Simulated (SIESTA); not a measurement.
SIESTA run on TiPbO₃ (P4mm, 5 atoms in the cell): self-consistent single point.

Method of the run: SIESTA with GGA PBE+U, numerical atomic orbitals TZP, PseudoDojo PBE standard norm-conserving potentials (rewritten from UPF to PSML).

```xyz
5
Lattice="3.8992 0.0000 0.0000 0.0000 3.8992 0.0000 0.0000 0.0000 4.1499" Properties=species:S:1:pos:R:3 pbc="T T T"
Pb     0.0000     0.0000     0.0000
Ti     1.9496     1.9496     2.2335
O      1.9496     1.9496     0.4689
O      1.9496     0.0000     2.5522
O      0.0000     1.9496     2.5522
```

Reference input (self-consistent single point, DFT, GGA PBE, numerical atomic orbitals TZP, PseudoDojo PBE standard norm-conserving potentials (rewritten from UPF to PSML)): XC.functional = GGA; XC.authors = PBE; potentials = PseudoDojo PBE standard; PAO.BasisSize = TZP; PAO.EnergyShift = 0.01 Ry; MeshCutoff = 400 Ry; kgrid.MonkhorstPack = 9 9 8; OccupationFunction = FD; ElectronicTemperature = 100 meV; MaxSCFIterations = 150; SCF.Mixer.Method = Pulay; SCF.Mixer.Weight = 0.25. This run's input differs from it in these lines:

```diff
@@ -38,2 +38,11 @@
 ElectronicTemperature        100.0 meV
+DFTU.ProjectorGenerationMethod 2
+DFTU.CutoffNorm              0.9
+DFTU.FirstIteration          true
+%block DFTU.proj
+  Ti 1
+  n=3 2
+  1.00 0.00
+  0.00 0.00
+%endblock DFTU.proj
```

The program printed (abridged):

```
        iscf     Eharris(eV)        E_KS(eV)     FreeEng(eV)     dDmax    Ef(eV) dHmax(eV)
   scf:    1    -4832.546441    -4856.233783    -4856.233783  1.782339 -4.731975 13.260818
   scf:    2    -4873.214340    -4868.584732    -4868.584744  0.215785 -4.817724  2.760061
   scf:    3    -4868.955745    -4868.854757    -4868.854777  0.057130 -4.878327  1.540485
   scf:    4    -4868.928188    -4868.896392    -4868.896400  0.030875 -4.862831  0.775604
   scf:    5    -4868.930923    -4868.920235    -4868.920244  0.030017 -4.893091  0.197846
hubbard_term: recalculating local occupations    2
   [... lines left out ...]
hubbard_term: recalculating local occupations    8
hubbard_term: maximum change in local occup.    0.000879
   scf:   12    -4868.796477    -4868.796477    -4868.796484  0.000033 -4.905601  0.000525
hubbard_term: recalculating local occupations    9
hubbard_term: maximum change in local occup.    0.000887
   scf:   13    -4868.796483    -4868.796483    -4868.796490  0.000047 -4.905375  0.000101
hubbard_term: recalculating local occupations   10
hubbard_term: maximum change in local occup.    0.000888
   scf:   14    -4868.796485    -4868.796485    -4868.796492  0.000004 -4.905362  0.000055
SCF Convergence by DM+H criterion
max |DM_out - DM_in|         :     0.0000039422
max |H_out - H_in|      (eV) :     0.0000548565
DFT+U population converged by dTol_pop criteria:
max |pop(DFT+U)_i - pop(DFT+U)_j|:     0.0008880753
SCF cycle converged after 14 iterations

Using DM_out to compute the final energy and forces
hubbard_term: recalculating local occupations   11
hubbard_term: maximum change in local occup.    0.000888
hubbard_term: recalculating Hamiltonian and forces

siesta: E_KS(eV) =            -4868.7957

siesta: E_KS - E_eggbox =     -4868.7957

siesta: Atomic forces (eV/Ang):
     1    0.000000    0.000000    0.107783
     2    0.000000    0.000000    0.224056
     3   -0.000000   -0.000000   -0.526804
     4   -0.000000   -0.000000    0.098629
     5   -0.000000   -0.000000    0.098629
   [... lines left out ...]
siesta: FreeEng =     -4868.795679
   [... lines left out ...]
siesta:    -0.025829   -0.000000   -0.000000
siesta:    -0.000000   -0.025829    0.000000
siesta:     0.000000    0.000000   -0.037276

siesta: Cell volume =         63.094086 Ang**3

siesta: Pressure (static):
siesta:                Solid            Molecule  Units
siesta:           0.00032287          0.00027953  Ry/Bohr**3
siesta:           0.02964499          0.02566551  eV/Ang**3
siesta:          47.49651096         41.12068814  kBar
```

The run converged in 14 iterations. Against the reference run the pressure goes from 3.79 to 4.75 GPa, the largest force goes from 0.298 to 0.527 eV/Å and the gap on the mesh goes from 1.749 to 1.891 eV.

The starting cell comes from a database of published, mostly measured structures (it also holds non-ambient and calculated ones), without a prior relaxation at this level. Spin-orbit coupling is off. Spin polarisation is off. The U value (1 eV on Ti 3d, a formally empty shell) is a test value. Values carry the incompleteness of an atom-centred basis. With a pressure of about 5 GPa the cell is away from its equilibrium volume at this level.

Cost on one core of a shared machine: roughly 3 min.
